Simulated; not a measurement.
Start from Ta in the bcc (W type) structure (space group Im-3m, No. 229; relaxed with 0.1 eV smearing).

```
CELL_PARAMETERS angstrom
     -1.66030     1.66030     1.66030
      1.66030    -1.66030     1.66030
      1.66030     1.66030    -1.66030
ATOMIC_POSITIONS crystal
  Ta 0.00000 0.00000 0.00000
```

Cartesian axes are those of the cell as printed.

The values are results of DFT with PBE, PAW potentials and a 420 eV plane-wave cutoff, no SOC, earlier PAW set, not measurements.

Strains are applied to the cell and any free atomic positions relax; under biaxial strain the out-of-plane vector relaxes too; under stress the whole cell relaxes.

One change was made to it. Results:

```tsv
quantity	base	after
energy relative to the base (free energy F)	0 meV/atom	+31 meV/atom
shortest interatomic distance	2.876 Å	2.922 Å
```

**Question.** Which change produced these results?
A. biaxial strain −4.13 %, plane normal [110], relaxed out of plane
B. uniaxial strain ε_yy = +4.80 %
C. uniaxial stress, 1 GPa tension along x
D. isotropic strain +2.04 %
E. isotropic strain +3.24 %

**Answer.** B, uniaxial strain ε_yy = +4.80 %. For comparison, the energy relative to the base in the other runs: isotropic strain +3.24 % gives +96 meV/atom; isotropic strain +2.04 % gives +39 meV/atom; biaxial strain −4.13 %, plane normal [110], relaxed out of plane gives +60 meV/atom; uniaxial stress, 1 GPa tension along x gives +0.4 meV/atom.

Stability under load was not tested beyond the relaxation. All final runs are without spin polarisation.
